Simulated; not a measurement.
A computed series for TiO2: response to strain

Start from TiO2 in the anatase structure (space group I4_1/amd, No. 141; a = 3.799 Å, c = 9.701 Å). Axes: x, y, z lie along a, b, c of the conventional cell.

Strains are applied to the cell and any free atomic positions relax.

All numbers come from PBE (plane waves to 420 eV, PAW, no spin-orbit coupling).

Notes on the quantities. energy relative to the base: free energy F; pressure: mean of the normal stresses, compression positive.

```csv
change,energy relative to the base,pressure,largest internal atomic displacement
base,0 meV/atom,0.00 GPa,–
tensor shear ε_xz = +0.67 %,+0.3 meV/atom,-0.01 GPa,0.019 Å
tensor shear ε_xz = +2.00 %,[?],[?],[?]
tensor shear ε_xz = +1.33 %,+1.2 meV/atom,-0.04 GPa,0.038 Å
tensor shear ε_xz = +1.00 %,+0.7 meV/atom,-0.03 GPa,0.029 Å
tensor shear ε_xz = +0.33 %,+0.1 meV/atom,0.00 GPa,–
tensor shear ε_xz = +1.67 %,+2.0 meV/atom,-0.07 GPa,0.048 Å
```

Some entries are withheld; estimate them.


- tensor shear ε_xz = +2.00 %, energy relative to the base: +2.8 meV/atom
- tensor shear ε_xz = +2.00 %, pressure: -0.11 GPa
- tensor shear ε_xz = +2.00 %, largest internal atomic displacement: 0.057 Å

Stability against distortions was not tested. The final runs are not spin-polarised.

The program is a quantum-chemistry and plane-wave code.
